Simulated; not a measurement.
Start from KTaO₃ in the cubic perovskite structure (space group Pm-3m, No. 221; a = 3.989 Å). Axes: x, y, z lie along the cube axes.

Level of theory: r2SCAN/PAW, spin-orbit coupling left out, earlier PAW set.

For the base:

- Band gap: 2.64 eV
- Smallest direct gap: 3.30 eV

It is then changed as follows: biaxial strain +3.15 %, plane normal [001], relaxed out of plane (Cartesian); in-plane vectors clamped, the third vector free. The atoms stay on their centrosymmetric sites by symmetry (P4/mmm), so no polar distortion can form.

Task: What happens to the in-plane stress, band gap, ratio −ε⊥/ε∥, energy relative to the base and smallest direct gap?

Result: The mean in-plane stress (compression positive) amounts to -13.6 GPa; the band gap shrinks by 0.23 eV (2.64 eV → 2.41 eV); the ratio −ε⊥/ε∥ is 0.33; the energy goes up by 36 meV/atom; the smallest direct gap shrinks by 0.201 eV (3.30 eV → 3.09 eV).

With Ta present, leaving out spin-orbit coupling can change the band edges. No phonon test of stability was made, and KTaO₃, an incipient ferroelectric, may turn polar under such tension, which would change these values.
